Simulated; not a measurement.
A working input for a (001) slab of TaC (cut from a parent of space group no. 225; 12 atoms in the cell) (DFT, PBE, plane waves, PAW files):

Input:
```yaml
crystal:
  lattice:
    - [3.14910300, 0.00000000, 0.00000000]
    - [-3.14910300, 3.14910300, 0.00000000]
    - [0.00000000, 0.00000000, 25.16950000]
  atoms:
    - { symbol: C, position_ang: [1.57455150, 1.57455150, 9.23380862] }
    - { symbol: C, position_ang: [0.00000000, 0.00000000, 6.99999032] }
    - { symbol: C, position_ang: [1.57455150, 1.57455150, 13.70169690] }
    - { symbol: C, position_ang: [0.00000000, 0.00000000, 11.46780310] }
    - { symbol: C, position_ang: [1.57455150, 1.57455150, 18.16950968] }
    - { symbol: C, position_ang: [0.00000000, 0.00000000, 15.93559070] }
    - { symbol: Ta, position_ang: [0.00000000, 0.00000000, 9.23380862] }
    - { symbol: Ta, position_ang: [1.57455150, 1.57455150, 6.99999032] }
    - { symbol: Ta, position_ang: [0.00000000, 0.00000000, 13.70169690] }
    - { symbol: Ta, position_ang: [1.57455150, 1.57455150, 11.46780310] }
    - { symbol: Ta, position_ang: [0.00000000, 0.00000000, 18.16950968] }
    - { symbol: Ta, position_ang: [1.57455150, 1.57455150, 15.93559070] }
kpoints:
  mp_grid:
    grid: [7, 7, 1]
hamiltonian:
  xc: pbe
  pseudopotentials:
    paw: { folder: ./paw }
    kind: paw
scf:
  occupations:
    method: fermi_dirac
    width: 0.136
output:
  forces: true
  eigenvalues: true
  stress: true
```

The run converged in 11 iterations: free energy E − TS (on the zero of these files) -61109.9877 eV; Fermi level (on the code's own zero) 9.02 eV; pressure averaged over the cell with its vacuum -1.82 GPa; largest force (vector length) 2.541 eV/Å. Each of these slips is then made, one at a time:

(1)
```diff
+  convergence:
+    dr2_threshold: 1.0e-01 eV
```

(2)
```diff
-    width: 0.136
+    width: 1.0
```

### Question
What happens in each case?

### Answer

(1) A convergence threshold that is too loose. The run converged in 6 iterations without an error; against the sound input the free energy rises by 1.5 meV/atom and the largest force goes from 2.541 to 2.505 eV/Å.

(2) A smearing width that is far too large. The run converged in 10 iterations without an error; against the sound input the free energy falls by 620 meV/atom and the largest force goes from 2.541 to 1.090 eV/Å.

The starting cell comes from a database of computed structures (which also holds hypothetical and non-ambient phases and stackings), without a prior relaxation at this level. The slab is cut from that crystal, and its faces are unrelaxed. Its lattice was rescaled in the plane by a random factor within 2.5 % of one. Spin polarisation is off. In the base run, forces exceed 1 eV/Å.

Left out of this page: 3 runs of the series outside the window shown, repeating another row's setting, or not comparable.
